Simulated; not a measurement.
A self-consistent single point of a WS2 monolayer in vacuum (P3m1, 3 atoms in the cell) with the unnamed code.

Level of theory: PBEsol, default PAW files made with PBE (plane waves; the unnamed code).

The change in words: lattice scaled by 0.98; kpoints.mp_grid.grid: 9 9 2 → 21 21 4. Reference geometry:
```xyz
3
Lattice="3.1676 0.0000 0.0000 -1.5838 2.7432 0.0000 0.0000 0.0000 16.8658" Properties=species:S:1:pos:R:3 pbc="T T T"
W      0.0000     0.0000     0.0500
S      0.0000     1.8288    15.3142
S      0.0000     1.8288     1.5517
```

Reference input (self-consistent single point, DFT, PBEsol, plane waves, default PAW files made with PBE): basis.ecutwfc = 420 eV; kpoints.mp_grid.grid = 9 9 2; hamiltonian.xc = pbesol; hamiltonian.pseudopotentials = {kind: paw} (the program's default PAW files); scf.occupations.method = fixed. This run's input differs from it in these lines:

Unnamed-code input:
```diff
@@ -3,5 +3,5 @@
   lattice:
-    - [3.167602, 0.000000, 0.000000]
-    - [-1.583801, 2.743224, 0.000000]
-    - [0.000000, 0.000000, 16.865827]
+    - [3.104250, 0.000000, 0.000000]
+    - [-1.552125, 2.688360, 0.000000]
+    - [0.000000, 0.000000, 16.528510]
   atoms:
@@ -13,3 +13,3 @@
 kpoints:
-  mp_grid: { grid: [9, 9, 2] }
+  mp_grid: { grid: [21, 21, 4] }
 hamiltonian:
```

The program printed (abridged):

```
SCF iter   1: F=—  HF=-12028.923185 eV  |F-HF|=—  |Δ(HF+E_count)|=         —  Δρ=6.48e-3  dr2=1.52e-1  ethr=1.77e-3  ⟨swp⟩=6.2  Hψ=17346  notcnv=0  defer=249
all-band conjugate gradients solve this SCF's bands
preconditioner: auto → none
SCF iter   2: F=—  HF=-12028.987915 eV  |F-HF|=—  |Δ(HF+E_count)|=   6.47e-2  Δρ=9.56e-3  dr2=5.33e-1  ethr=5.84e-4  ⟨swp⟩=4.7  Hψ=8778  notcnv=0  defer=362  recentre
   [... lines left out ...]
SCF iter   5: F=—  HF=-12028.906669 eV  |F-HF|=—  |Δ(HF+E_count)|=   1.18e-3  Δρ=5.55e-4  dr2=1.91e-4  ethr=2.30e-5  ⟨swp⟩=2.2  Hψ=3986  notcnv=0  defer=362
SCF iter   6: F=—  HF=-12028.906972 eV  |F-HF|=—  |Δ(HF+E_count)|=   3.04e-4  Δρ=1.63e-4  dr2=1.52e-5  ethr=7.35e-7  ⟨swp⟩=2.0  Hψ=4942  notcnv=0  defer=362
SCF iter   7: F=—  HF=-12028.907043 eV  |F-HF|=—  |Δ(HF+E_count)|=   7.09e-5  Δρ=2.09e-5  dr2=8.05e-7  ethr=5.85e-8  ⟨swp⟩=3.0  Hψ=6576  notcnv=0  defer=338
SCF iter   8: F=-12028.907044 eV  HF=-12028.907044 eV  |F-HF|=1.82e-8  |Δ(HF+E_count)|=   1.89e-7  Δρ=6.94e-6  dr2=4.50e-8  ethr=3.85e-10  ⟨swp⟩=9.1  Hψ=24221  notcnv=0
SCF 1 converged in 8 iterations: F = -12028.907044 eV  dr2 = 4.50e-8
Free energy (F): -12028.907044 eV
Internal energy: -12028.907044 eV  (E = F + TS)
E sigma→0 (E₀):  -12028.907044 eV
Fermi energy:    0.676173 eV
--- Forces (eV/Å), atoms counted from 1 ---
  atom   1  W     -0.00000000     0.00000000    -1.92424116
  atom   2  S     -0.00000000    -0.00000000    -0.46340128
  atom   3  S      0.00000000    -0.00000000     2.38766908
--- Stress (GPa, compression-positive) ---
        3.608287       0.000000      -0.000000
       -0.000000       3.608287       0.000000
       -0.000000       0.000000       4.926094
  P = ⅓ Tr σ = 4.0476 GPa (40.476 kbar)
  The stress holds the Pulay correction. Without it, at fixed plane waves, as pw.x and ABINIT print it: P = 4.0368 GPa
```

The run converged in 8 iterations. Against the reference run the free energy rises by 33.2 meV/atom, the pressure goes from -0.11 to 4.05 GPa, the largest force goes from 1.673 to 2.388 eV/Å and the gap on the mesh goes from 1.757 to 1.909 eV.

The starting cell comes from a database of computed structures (which also holds hypothetical and non-ambient phases and stackings), without a prior relaxation at this level. Its lattice was rescaled by up to half a per cent. One atom was moved a little off its site on purpose. For this run, on top of that: lattice scaled by 0.98. Spin-orbit coupling is off. The scaling compresses the layer in its plane and in its thickness, and shortens the vacuum too. The stress and pressure are averaged over the whole cell with its vacuum, so they depend on the cell's height and aren't those of bulk WS2. Forces in this geometry exceed 1 eV/Å. The unnamed code's pressure includes its estimate of the finite-basis (Pulay) stress.

Cost on one core of a shared machine: roughly 50 s.
